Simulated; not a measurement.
**theta Al2O3 (1 0 0) on beta Ga2O3 (1 0 0) (film strained to the substrate, started from cuts of the bulks and a machine-learned relaxation; metallic at this level, with no gap by band count; slabs O20Ga12 and Al8O12, which can lie off the formulas)**

A periodic stack without vacuum, theta Al2O3 (1 0 0) on beta Ga2O3 (1 0 0) (film strained to the substrate, started from cuts of the bulks and a machine-learned relaxation; metallic at this level, with no gap by band count; slabs O20Ga12 and Al8O12, which can lie off the formulas): substrate slab O20Ga12, film Al8O12, surface cells [[0, 1], [-1, 0]] and [[0, 1], [-1, 0]], film strained by +3.6 and +4.8 %, outermost planes O/O and AlO/AlO as cut, which need not be the usual terminations and can put a slab off its formula.

The start was prepared with a machine-learned potential, and the result is one local minimum, with the in-plane cell held and forces under 0.04 eV/Å; the film can end far from its bulk form.

Level of theory: PBE (plane waves to 420 eV, PAW). Scalar-relativistic, without spin–orbit coupling; the runs are not spin-polarised; PBE gaps are too small against experiment. Its k-point mesh 4×7×1, Fermi–Dirac width 0.05 eV.

interface area: 18.1 Å²
period: 29.76 Å
heights between the nearest atoms of the two slabs at the two interfaces: 1.29 and 1.30 Å
Al–O contacts across the interfaces within 1.22 times the sum of covalent radii: 6, mean 1.96 Å

```
CELL_PARAMETERS angstrom
      5.87723    -0.00013    -0.02822
     -0.00001     3.08338    -0.05207
     -0.15130     0.50571    29.75608
ATOMIC_POSITIONS crystal
  O  0.45127 0.82984 0.00616
  O  0.69115 0.32988 0.21913
  Ga 0.95012 0.32981 0.05623
  Ga 0.19579 0.82999 0.17931
  Ga 0.43968 0.82982 0.07257
  Ga 0.69990 0.32989 0.15296
  O  0.23665 0.32983 0.08125
  O  0.91631 0.82993 0.14928
  O  0.66818 0.32991 0.08467
  O  0.46990 0.82988 0.14703
  O  0.20431 0.32996 0.21485
  O  0.93503 0.82986 0.02311
  Ga 0.69965 0.82985 0.25398
  Ga 0.95450 0.32982 0.38294
  Ga 0.18691 0.32992 0.28091
  Ga 0.46723 0.82983 0.35602
  O  0.97903 0.82991 0.28371
  O  0.67508 0.32982 0.35324
  O  0.42765 0.82987 0.28742
  O  0.22648 0.32986 0.34952
  O  0.96281 0.82980 0.41780
  O  0.19808 0.32962 0.63077
  Ga 0.45755 0.32977 0.45762
  Ga 0.70289 0.82962 0.58071
  Ga 0.95345 0.82976 0.48394
  Ga 0.21293 0.32964 0.56437
  O  0.73711 0.32976 0.48762
  O  0.41608 0.82964 0.55584
  O  0.18355 0.32973 0.48994
  O  0.98458 0.82969 0.55222
  O  0.71777 0.32960 0.61385
  O  0.44945 0.82980 0.42208
  Al 0.44566 0.32978 0.96229
  Al 0.20285 0.82959 0.67468
  Al 0.94510 0.82976 0.96112
  Al 0.70343 0.32956 0.67584
  O  0.74837 0.32978 0.96025
  O  0.90015 0.82953 0.67698
  O  0.14246 0.32973 0.96256
  O  0.50607 0.82958 0.67406
  O  0.20637 0.32956 0.71836
  O  0.44130 0.82965 0.91859
  Al 0.70332 0.82951 0.76688
  Al 0.94184 0.32972 0.87012
  Al 0.19897 0.32956 0.78150
  Al 0.44642 0.82962 0.85546
  O  0.98887 0.82953 0.78856
  O  0.65651 0.32966 0.84832
  O  0.41822 0.82962 0.78960
  O  0.22703 0.32958 0.84739
  O  0.94895 0.82968 0.89916
  O  0.69635 0.32953 0.73780
```
